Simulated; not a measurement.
The reference is MgSe in the rock salt structure (space group Fm-3m, No. 225; a = 5.4722 Å). Axes: x, y, z lie along the cube axes.

Calculations: r2SCAN (PAW, without spin-orbit coupling).

Before the change:

```
Item         Value
--------  --------
Pressure  0.00 GPa
```

One thing is altered: the cell is stretched by 0.42 % along z with no lateral relaxation; the atoms relax in the strained cell.

Problem. What does the calculation give for the hole mass after the change?

Solution. The hole mass amounts to 0.20 mₑ along z, 0.80 mₑ across (at Γ). The strain lifts this band only 0.02 eV above the next two. Spin-orbit coupling, left out here, splits and mixes these bands more strongly and would change the masses.

Problem. Predict the new pressure.

Solution. The pressure (mean of the normal stresses, compression positive) goes from zero to -0.28 GPa.

The levels and masses belong to the bands next to the band gap. Masses are band curvatures over ±0.01 Å⁻¹ around the edge. No phonon test of stability was made.
